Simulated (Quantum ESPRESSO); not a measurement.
Quantum ESPRESSO run on a defect of Ni (1 atoms in the cell): self-consistent single point.

Method: PBE, PSlibrary ultrasoft (PBE) pseudopotentials (plane waves; Quantum ESPRESSO 7.5).

The change in words: 2 x 1 x 1 supercell, one Ni atom taken out, nothing relaxed; K_POINTS: automatic 16 16 16 0 0 0 → automatic 8 16 16 0 0 0. Reference geometry:
```yaml
crystal:
  lattice:
    - [-1.75472, 0.00000, 1.75472]
    - [0.00000, 1.75472, 1.75472]
    - [-1.75472, 1.75472, 0.00000]
  atoms:
    - { symbol: Ni, position: [0.00000, 0.00000, 0.00000], spin: 1.0 }
```
(The spins are starting values, not results.)

Reference input (self-consistent single point, DFT, PBE, plane waves, PSlibrary ultrasoft (PBE) pseudopotentials): ecutwfc = 50 Ry; ecutrho = 300 Ry; occupations = smearing; smearing = gauss; degauss = 0.0073499 Ry; nspin = 2; potentials = {Ni: Ni.pbe-n-rrkjus_psl.1.0.0.UPF}; K_POINTS = automatic 16 16 16 0 0 0; conv_thr = 1e-10 Ry; mixing_beta = 0.4. This run's input differs from it in these lines:

```diff
@@ -9,4 +9,3 @@
 &system
-   ibrav = 2
-   celldm(1) = 6.6318804508
+   ibrav = 0
    nat = 1
@@ -28,5 +27,9 @@
 ATOMIC_POSITIONS crystal
-Ni    0.0000000000    0.0000000000    0.0000000000
+Ni    0.5000000000    0.0000000000    0.0000000000
 K_POINTS automatic
-16 16 16  0 0 0
+8 16 16  0 0 0
+CELL_PARAMETERS angstrom
+   0.0000000000     3.5094400000     3.5094400000
+   1.7547200000     0.0000000000     1.7547200000
+   1.7547200000     1.7547200000     0.0000000000
```

The program printed (abridged):

```
     Self-consistent Calculation

     iteration #  1     ecut=    50.00 Ry     beta= 0.40

     total energy              =    -100.40227450 Ry
     estimated scf accuracy    <       0.20984220 Ry

     total magnetization       =     0.69 Bohr mag/cell
     absolute magnetization    =     0.69 Bohr mag/cell

     iteration #  2     ecut=    50.00 Ry     beta= 0.40

     total energy              =    -100.43372993 Ry
     estimated scf accuracy    <       0.40848658 Ry

     total magnetization       =     0.88 Bohr mag/cell
     absolute magnetization    =     0.91 Bohr mag/cell

     iteration #  3     ecut=    50.00 Ry     beta= 0.40

   [... lines left out ...]

     total magnetization       =     0.82 Bohr mag/cell
     absolute magnetization    =     0.84 Bohr mag/cell

   [... 8 blocks of this kind left out ...]

     iteration # 12     ecut=    50.00 Ry     beta= 0.40

     total energy              =    -100.48620267 Ry
     estimated scf accuracy    <          7.5E-10 Ry

     total magnetization       =     0.87 Bohr mag/cell
     absolute magnetization    =     0.99 Bohr mag/cell

     iteration # 13     ecut=    50.00 Ry     beta= 0.40

     Magnetic moment per site  (integrated on atomic sphere of radius R)
     atom   1 (R=0.206)  charge=  8.5190  magn=  0.9254
     End of self-consistent calculation

     Number of k-points >= 100: set verbosity='high' to print the bands.

     the Fermi energy is     4.3350 ev

!    total energy              =    -100.48620267 Ry
     estimated scf accuracy    <          6.9E-11 Ry
     smearing contrib. (-TS)   =      -0.00111950 Ry
     internal energy E=F+TS    =    -100.48508317 Ry

     total magnetization       =     0.86 Bohr mag/cell
     absolute magnetization    =     0.99 Bohr mag/cell

     convergence has been achieved in  13 iterations

     Forces acting on atoms (cartesian axes, Ry/au):

     atom    1 type  1   force =     0.00000000    0.00000000    0.00000000

     Total force =     0.000000     Total SCF correction =     0.000000

          total   stress  (Ry/bohr**3)                   (kbar)     P=      -99.15
  -0.00067402  -0.00020730  -0.00020730          -99.15      -30.50      -30.50
  -0.00020730  -0.00067402   0.00020730          -30.50      -99.15       30.50
  -0.00020730   0.00020730  -0.00067402          -30.50       30.50      -99.15

   JOB DONE.
```

The run converged in 13 iterations. Against the reference run the free energy rises by 1.24 eV/atom and the size of the net moment goes from 0.59 to 0.86 μB/atom. Taking one of two atoms out of this small cell removes every second close-packed plane of the crystal, so these values describe spaced single sheets of Ni. They are not those of an isolated vacancy, and the energy rise is no vacancy formation energy.

The starting cell has typed, rounded lattice constants, without a prior relaxation at this level. Its lattice was rescaled by up to half a per cent. With one magnetic atom in the cell only a parallel order is possible.

Cost on one core of a shared machine: roughly 50 s.
